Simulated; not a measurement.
## Mg3Sb2, pressure series

The parent structure is Mg$_{3}$Sb$_{2}$ (space group P-3m1, No. 164; a = 4.567 Å, c = 7.247 Å).

Cell and atoms are relaxed at each pressure.

Level of theory: r2SCAN/PAW, no spin-orbit coupling.

Notes on the quantities. enthalpy: H = E + PV relative to the base's energy.

| case | shortest interatomic distance | band gap | enthalpy |
|---|---|---|---|
| base | 5.328 bohr | 0.61 eV | – |
| pressure −2 GPa | 5.394 bohr | 0.62 eV | -0.33 eV/atom |
| pressure −1 GPa | 5.359 bohr | 0.63 eV | -0.17 eV/atom |
| pressure 1.8 GPa | 5.277 bohr | 0.55 eV | +0.29 eV/atom |
| pressure 4.2 GPa | 5.219 bohr | 0.48 eV | +0.66 eV/atom |
| pressure 9 GPa | 5.125 bohr | 0.34 eV | +1.36 eV/atom |
| pressure 18 GPa | 4.994 bohr | 0.09 eV | +2.57 eV/atom |
| pressure 30 GPa | 4.868 bohr | zero | +4.04 eV/atom |
| pressure 45 GPa | 4.750 bohr | zero | +5.73 eV/atom |
| pressure 60 GPa | 4.659 bohr | zero | +7.29 eV/atom |

Spin-orbit coupling, missing from the scalar runs, can matter with Sb. Load acts through the strain it causes; cell and atoms are relaxed under it. No phonon test of stability was made. Competing high-pressure phases were not computed. The final runs are not spin-polarised. The zero or small gap of Mg3Sb2 under pressure 18 GPa, Mg3Sb2 under pressure 30 GPa, Mg3Sb2 under pressure 45 GPa and Mg3Sb2 under pressure 60 GPa can change with the level of theory.
